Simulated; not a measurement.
```
CELL_PARAMETERS angstrom
      4.01404    -0.00261     0.00422
     -0.00261     4.07797    -0.01086
      0.00422    -0.01086     4.05465
ATOMIC_POSITIONS crystal
  Sc 0.00000 0.00000 0.00000
  F  0.00000 0.00000 0.50000
  F  0.50000 0.00000 0.00000
  F  0.00000 0.50000 0.00000
```

No spin polarisation.

Computed with an electronic-structure code, PBEsol, PAW, cutoff 420 eV, scalar-relativistic without spin-orbit coupling. k-mesh 8×8×8 (Γ-centred); smearing 0.05 eV (Fermi–Dirac).

Q: Predict the band gap and gap character.

A: The band gap comes out as 6.11 eV and the gap character is indirect, R → Γ.

The cells carry an imposed strain or load. No phonon test of stability was made. All final runs are without spin polarisation. The cell was made from ScF₃ in the ReO3 type structure (space group Pm-3m, No. 221) by this change: strain tensor (xx, yy, zz, yz, xz, xy) = (−0.16, +1.43, +0.85, −0.27, +0.11, −0.07) %.
